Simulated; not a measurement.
**KTaO3, response to strain**

Start from KTaO3 in the cubic perovskite structure (space group Pm-3m, No. 221; a = 3.990 Å). Axes: x, y, z lie along the cube axes.

Strains are applied to the cell, and symmetry holds the atoms at their centrosymmetric (non-polar) sites; under biaxial strain the out-of-plane vector relaxes.

Method: r2SCAN, without spin-orbit coupling.

Notes on the quantities. energy relative to the base: free energy F.

| change | volume per atom | energy relative to the base |
|---|---|---|
| base | 12.71 Å³ | 0 meV/atom |
| biaxial strain −1.65 %, plane normal [001], relaxed out of plane | 12.37 Å³ | (withheld) |
| biaxial strain −0.97 %, plane normal [001], relaxed out of plane | 12.50 Å³ | (withheld) |
| uniaxial strain ε_yy = +4.86 % | 13.32 Å³ | +37 meV/atom |
| uniaxial strain ε_zz = +5.55 % | 13.41 Å³ | (withheld) |
| tensor shear ε_yz = +2.79 % | 12.70 Å³ | +13 meV/atom |
| tensor shear ε_xz = +0.80 % | 12.70 Å³ | (withheld) |
| tensor shear ε_xz = +3.87 % | 12.69 Å³ | +26 meV/atom |

Some entries are withheld; estimate them.


- biaxial strain −1.65 %, plane normal [001], relaxed out of plane, energy relative to the base: +12 meV/atom
- biaxial strain −0.97 %, plane normal [001], relaxed out of plane, energy relative to the base: +4.0 meV/atom
- uniaxial strain ε_zz = +5.55 %, energy relative to the base: +47 meV/atom
- tensor shear ε_xz = +0.80 %, energy relative to the base: +1.1 meV/atom

Stability against distortions was not tested. KTaO3 is an incipient ferroelectric, so under large tensile strain Ta may move off centre and lower the energy below these values.
